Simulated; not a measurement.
**(NaI)n/(KBr)m (001) superlattices, rock salt type**

Atoms and period relaxed at a fixed in-plane lattice; gaps on the mesh and listed points. Materials are held in the type named, stable or not.

Calculation: PBE (plane waves to 420 eV, PAW). No spin–orbit coupling; PBE gaps are too small against experiment; with elements this heavy it can move edges by tenths of an eV.

| n/m | in-plane lattice | period (Å) | PBE gap (eV) |
|---|---|---|---|
| (1) 3/5 | KBr | [?] | 3.43 |
| (2) 6/6 | KBr | 39.51 | 3.37 |
| (3) 12/2 | KBr | 45.40 | 3.42 |
| (4) 6/6 | NaI | 39.96 | 3.49 |

Q: What belongs in the gaps?

A: 
- (1) 3/5, period (Å): 26.51
